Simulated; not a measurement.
```
CELL_PARAMETERS angstrom
      3.20705     0.00000     0.00000
     -1.60352     2.77738     0.00000
      0.00000     0.00000    28.05000
ATOMIC_POSITIONS crystal
  Ga 0.33333 0.66667 0.33962
  N  0.66667 0.33333 0.33920
  Ga 0.66667 0.33333 0.44637
  N  0.00000 0.00000 0.44737
  Ga 0.00000 0.00000 0.55272
  N  0.33333 0.66667 0.55370
  Ga 0.33333 0.66667 0.65983
  N  0.66667 0.33333 0.66119
```

Levels used, each named beside its values: PBE+D3(BJ) (plane waves to 420 eV, PAW); PBE+D3(BJ) with spin-orbit coupling (plane waves to 420 eV, PAW). Geometries and values that name no level are of the first. Values not marked SOC have no spin–orbit coupling; PBE gaps are too small against experiment. Its k-point mesh 12×12×1, Fermi–Dirac width 0.01 eV. A dipole correction is on.

### Question
Name the layers and their stacking, and give its gap.

### Answer
4 layers of GaN-ML, started at parallel, shifted by (1/3,2/3) (facing Ga atop N, held by symmetry; GaN-ML a predicted or substrate-bound sheet, here free).
The step of the vacuum level across the stack (top less bottom) comes out as +2.02 eV. The PBE gap over the mesh and listed points off it comes out as 0.43 eV, indirect (lowest direct gap 0.66 eV). The valence and conduction edges under the vacuum level of the lower face is 3.48 and 3.06 eV and the PBE+SOC gap at the same geometry is 0.42 eV.
